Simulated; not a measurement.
## A computed series for BN: response to strain

Take BN in the zinc blende structure (space group F-43m, No. 216) as the base.

```
CELL_PARAMETERS angstrom
      0.00000     1.80486     1.80486
      1.80486     0.00000     1.80486
      1.80486     1.80486     0.00000
ATOMIC_POSITIONS crystal
  B  0.00000 0.00000 0.00000
  N  0.25000 0.25000 0.25000
```

Cartesian axes are those of the cell as printed.

Strains are applied to the cell and any free atomic positions relax.

Method: r2SCAN/PAW, spin-orbit coupling left out.

Candidates:
(a) uniaxial strain ε_zz = −1.00 %
(b) uniaxial strain ε_zz = −1.50 %
(c) uniaxial strain ε_zz = −3.00 %
(d) uniaxial strain ε_zz = −2.50 %
(e) uniaxial strain ε_zz = −0.50 %

Notes on the quantities. energy relative to the base: free energy F.

Problem. Order them by energy relative to the base, lowest first.

Solution. (e) uniaxial strain ε_zz = −0.50 % (+0.4 meV/atom), (a) uniaxial strain ε_zz = −1.00 % (+1.5 meV/atom), (b) uniaxial strain ε_zz = −1.50 % (+3.4 meV/atom), (d) uniaxial strain ε_zz = −2.50 % (+9.6 meV/atom), (c) uniaxial strain ε_zz = −3.00 % (+14 meV/atom)

No phonon test of stability was made.
